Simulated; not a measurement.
## Hf: response to strain

Start from Hf in the hcp (Mg type) structure (space group P6_3/mmc, No. 194; a = 3.198 Å, c = 5.049 Å; relaxed with 0.1 eV smearing). Axes: x lies along a and z along c of the hexagonal cell.

Strains are applied to the cell and any free atomic positions relax.

Computed with DFT with r2SCAN, PAW potentials and a 500 eV plane-wave cutoff, spin-orbit coupling left out.

Candidates:
(a) tensor shear ε_xz = +2.00 %
(b) tensor shear ε_xz = +0.86 %
(c) tensor shear ε_xz = +1.43 %
(d) tensor shear ε_xz = +1.71 %

Notes on the quantities. energy relative to the base: free energy F.

Q: Order them by energy relative to the base, lowest first.

A: (b) tensor shear ε_xz = +0.86 % (+1.2 meV/atom), (c) tensor shear ε_xz = +1.43 % (+3.3 meV/atom), (d) tensor shear ε_xz = +1.71 % (+4.8 meV/atom), (a) tensor shear ε_xz = +2.00 % (+6.5 meV/atom)

No phonon test of stability was made. The final runs are not spin-polarised.
